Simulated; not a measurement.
ZrN, point defects

The reference is a 24-atom supercell of ZrN in the rock salt structure (space group Fm-3m, No. 225) at its relaxed geometry.

```yaml
crystal:
  lattice:
    - [0.00000, 4.59474, 4.59474]
    - [4.59474, -4.59474, 4.59474]
    - [4.59474, 4.59474, 0.00000]
  atoms:
    - { symbol: N, position: [0.00000, 0.00000, 0.00000] }
    - { symbol: N, position: [0.00000, 0.00000, 0.50000] }
    - { symbol: N, position: [0.16667, 0.33333, 0.16667] }
    - { symbol: N, position: [0.16667, 0.33333, 0.66667] }
    - { symbol: N, position: [0.33333, 0.66667, 0.33333] }
    - { symbol: N, position: [0.33333, 0.66667, 0.83333] }
    - { symbol: N, position: [0.50000, 0.00000, 0.00000] }
    - { symbol: N, position: [0.50000, 0.00000, 0.50000] }
    - { symbol: N, position: [0.66667, 0.33333, 0.16667] }
    - { symbol: N, position: [0.66667, 0.33333, 0.66667] }
    - { symbol: N, position: [0.83333, 0.66667, 0.33333] }
    - { symbol: N, position: [0.83333, 0.66667, 0.83333] }
    - { symbol: Zr, position: [0.33333, 0.16667, 0.33333] }
    - { symbol: Zr, position: [0.33333, 0.16667, 0.83333] }
    - { symbol: Zr, position: [0.50000, 0.50000, 0.50000] }
    - { symbol: Zr, position: [0.50000, 0.50000, 0.00000] }
    - { symbol: Zr, position: [0.66667, 0.83333, 0.66667] }
    - { symbol: Zr, position: [0.66667, 0.83333, 0.16667] }
    - { symbol: Zr, position: [0.83333, 0.16667, 0.33333] }
    - { symbol: Zr, position: [0.83333, 0.16667, 0.83333] }
    - { symbol: Zr, position: [0.00000, 0.50000, 0.50000] }
    - { symbol: Zr, position: [0.00000, 0.50000, 0.00000] }
    - { symbol: Zr, position: [0.16667, 0.83333, 0.66667] }
    - { symbol: Zr, position: [0.16667, 0.83333, 0.16667] }
```

One neutral defect a cell, atoms relaxed at fixed cell.

All numbers come from plane-wave PAW DFT at the PBE level (unnamed code 420 eV), no SOC.

| case | largest displacement of a host atom from its site in the perfect cell | pressure |
|---|---|---|
| perfect supercell | – | 0.0 GPa |
| H interstitial (started 1.99 Å from the nearest host atom), symmetric start | 0.12 Å | 2.5 GPa |
| Li interstitial (started 1.62 Å from the nearest host atom), symmetric start | 0.41 Å | 9.0 GPa |
| P on a N site, symmetric start | 0.13 Å | 10.6 GPa |
| N interstitial (started 1.99 Å from the nearest host atom), symmetric start | 0.31 Å | 10.3 GPa |
| Mo on a Zr site | … | … |

### Question
What belongs in the blanks?

### Answer

- Mo on a Zr site, largest displacement of a host atom from its site in the perfect cell: 0.04 Å
- Mo on a Zr site, pressure: -3.4 GPa

In so small a cell the defect repeats every few ångströms: this is an ordered compound, not a dilute defect. Defects with a symmetric start kept the site's symmetry and may sit on a saddle; the others started slightly shaken. The final runs are not spin-polarised. An odd electron count without spin: Zr12HN12, LiZr12N12 and Zr12N13.
